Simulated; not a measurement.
A computed series for Ba: response to strain

Consider Ba in the bcc (W type) structure (space group Im-3m, No. 229; a = 5.024 Å; relaxed with 0.1 eV smearing).

Strains are applied to the cell and any free atomic positions relax.

Computed with DFT with PBE, PAW potentials and a 420 eV plane-wave cutoff, no SOC.

Candidates:
(a) isotropic strain +2.50 %
(b) isotropic strain +3.00 %
(c) isotropic strain +1.50 %
(d) isotropic strain +2.00 %
(e) isotropic strain −0.50 %

Notes on the quantities. energy relative to the base: free energy F.

Order them by energy relative to the base, lowest first.

(e) isotropic strain −0.50 % (+0.4 meV/atom), (c) isotropic strain +1.50 % (+3.4 meV/atom), (d) isotropic strain +2.00 % (+5.9 meV/atom), (a) isotropic strain +2.50 % (+9.1 meV/atom), (b) isotropic strain +3.00 % (+13 meV/atom)

Stability against distortions was not tested.
